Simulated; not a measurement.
Consider this model of alpha cristobalite, O vacancy. The frame is taken from a snapshot of dynamics held at 650 K (mean kinetic temperature of the stretch 683 K), run with the CHGNet potential and a short-range wall. The name is that of the starting crystal, which the dynamics can distort; the cell is held at a set size, which can lie a per cent or two off the relaxed lattice, and any defect was built in by hand and is neutral. The stretch lasted under a few ps.

```xyz
143
Lattice="10.2010 0.0000 0.0000 0.0000 15.3015 0.0000 0.0000 0.0000 14.2464" Properties=species:S:1:pos:R:3 pbc="T T T"
Si     4.0214     0.7947     5.6903
Si     1.3012     3.8984     1.8993
Si     3.9241     3.2492     3.7504
Si     1.0753     1.2350     0.0584
O      2.6890     1.1395     6.3483
O      4.2007     1.7611     4.4461
O      2.5971     3.6828     2.8523
O      4.1857     4.3789     4.9407
O      1.8011     0.3068     1.1748
O     10.1980     1.8398     6.3210
O      0.9493     2.6939     0.7399
O      5.0518     3.3012     2.5980
Si     3.3968     1.6117    12.3841
Si     1.2203     3.5011     8.4082
Si     3.5446     4.1675    10.3967
Si     1.3040     1.3833     7.2364
O      1.9831     1.0118    12.8900
O      3.0019     2.9944    11.5997
O      2.6990     3.6589     9.0744
O      3.1766     5.6834    10.7557
O      0.9820     0.0847     8.1614
O      9.7814     0.9191    13.7481
O      5.1709     4.0846    10.0455
Si     4.1170     5.9724     5.4049
Si     1.1746     9.1155     2.0846
Si     3.7041     8.4611     3.7417
Si     1.2369     6.6360     0.2644
O      3.1832     6.3600     6.6792
O      3.7637     6.9452     4.1596
O      2.1618     8.8198     3.3273
O      4.0976     9.5344     4.8906
O      1.4433     5.4551     1.4546
O      0.4779     6.4738     5.5842
O      1.2841     8.0615     0.7945
O      4.5137     8.7501     2.2981
Si     3.4597     6.5806    12.1366
Si     0.9436     8.8123     8.8265
Si     3.6416     9.3278    10.6564
Si     1.4993     6.2622     6.9064
O      2.4224     6.4794    13.3922
O      3.6426     8.1143    11.7508
O      2.1647     9.1726     9.8779
O      4.1096    10.7674    11.1695
O      1.0780     4.7752     7.3506
O     10.0890     6.2130    13.8472
O      1.0986     7.3717     8.0884
O      4.7250     8.9671     9.4738
Si     4.0755    11.1060     5.2726
Si     1.4696    14.1390     1.8976
Si     3.9087    13.7396     3.7380
Si     1.6465    11.4772     0.1511
O      2.7304    11.3446     6.0659
O      3.9713    12.0870     3.9974
O      2.4930    13.9426     3.1058
O      3.9907    14.5654     5.0928
O      1.7189    10.5125     1.3615
O      0.1624    11.3793     5.6554
O      1.9026    13.0268     0.7301
O      4.8950    14.0989     2.6152
Si     3.9755    11.7823    12.4272
Si     1.3380    13.9179     8.7703
Si     3.8187    14.3120    10.7256
Si     1.3190    11.2742     6.8010
O      2.9886    11.1674    13.5105
O      3.3183    13.2256    12.0312
O      2.9207    14.0244     9.3907
O      3.9352     0.5480    11.2016
O      0.9900     9.8918     7.5555
O      0.2421    11.3011    13.6114
O      1.2100    12.6353     7.7268
O      5.2378    13.8541    10.2922
Si     8.9778     1.1556     5.4576
Si     6.2136     3.9194     1.6585
Si     8.7615     3.6393     3.6130
Si     6.1034     1.5526    13.9261
O      7.8334     0.8431     6.5760
O      8.4812     2.1582     4.2997
O      7.5939     3.8540     2.5009
O      8.5105     4.8716     4.6490
O      6.2215     0.0981     0.5491
O      5.2855     0.7539     6.7375
O      6.5539     2.7629     0.5129
O      0.1100     3.7332     3.0210
Si     8.8760     1.2776    12.4424
Si     6.5111     3.9603     9.1159
Si     9.3357     3.9842    10.8112
Si     6.5709     1.1071     7.4742
O      7.2307     1.4758    12.7199
O      9.4071     2.6364    11.7819
O      7.8185     4.0635    10.3298
O      9.6807     5.4591    11.4748
O      6.7447     0.1634     8.8070
O      4.5078     1.8173    13.5603
O      6.6930     2.6931     8.1854
O      0.1720     3.6664     9.6044
Si     9.1151     6.3065     5.1877
Si     5.9424     8.9591     1.5068
Si     8.5567     8.9474     3.4312
Si     6.0757     6.3864    13.8904
O      8.2378     6.6413     6.4798
O      8.7025     7.4218     4.0801
O      7.1993     9.0363     2.5700
O      8.5228    10.0197     4.6062
O      5.7183     5.1371     0.6596
O      5.6109     6.2386     5.9063
O      6.1447     7.7600     0.3964
O      9.7641     9.2170     2.4602
Si     9.0328     6.4316    12.6386
Si     6.2559     8.9684     8.9438
Si     8.7004     8.9564    10.8170
Si     6.7715     6.4385     7.0801
O      7.5486     6.1021    13.1746
O      9.0034     7.9445    11.9829
O      7.2688     8.5713    10.0970
O      8.9625    10.4701    11.2936
O      6.6342     5.2113     8.0677
O      4.9113     6.1285    12.7529
O      6.3136     7.9183     7.7242
O      9.8317     8.6710     9.6253
Si     8.7855    11.4388     5.2634
Si     6.2644    14.2985     1.7410
Si     8.9193    14.1809     3.5168
Si     6.3915    11.5934    14.1929
O      7.9776    11.9872     6.6452
O      8.5061    12.6969     4.0133
O      7.4963    14.5991     2.8496
O      9.4939    15.1037     4.7853
O      5.7179    10.3792     0.7232
O      5.3905    11.3092     6.1440
O      6.6724    12.8074     0.9515
O     10.1007    14.3669     2.4045
Si     9.2224    11.4818    12.6442
Si     6.4618    13.9255     9.2467
Si     9.1758    13.8909    10.7628
Si     6.5331    11.5764     7.2454
O      7.8456    11.3833    13.5673
O      9.3272    12.9556    12.0935
O      7.8026    13.5400     9.9984
O      9.0408     0.1393    11.2014
O      6.8551    10.3910     8.3043
O      5.3485    11.9955    13.1317
O      5.9996    13.0306     7.9513
O      0.3730    13.5928     9.9615
```

The numbers are results of PBE, scalar-relativistic without spin-orbit coupling (plane waves to 420 eV, PAW), not measurements. Sampling: the zone centre alone; Fermi-Dirac width 0.01 eV; collinear spin, started from moments on atoms next to the defect (it ended at a net 0.0 μB; no other start was tried, so the spin state can be metastable).

Problem. What static pressure (without the ions' kinetic part) does the frame have on this sampling and cutoff?

Solution. -0.15 GPa

Problem. Which atoms bear the largest forces, and how large is the r.m.s. force component?

Solution. Si87 (5.79 eV/Å along [0.44, 0.36, 0.82]), Si27 (5.11 eV/Å along [0.43, -0.90, -0.09]), O5 (4.72 eV/Å along [-0.84, 0.17, 0.51]), O34 (4.42 eV/Å along [-0.01, 0.80, 0.60]), O59 (4.29 eV/Å along [0.73, 0.29, -0.62]), O81 (4.22 eV/Å along [-0.87, 0.04, -0.48]), Si120 (4.05 eV/Å along [0.22, 0.97, -0.09]), O90 (4.05 eV/Å along [-0.76, 0.01, -0.64]). The r.m.s. component is 1.31 eV/Å.
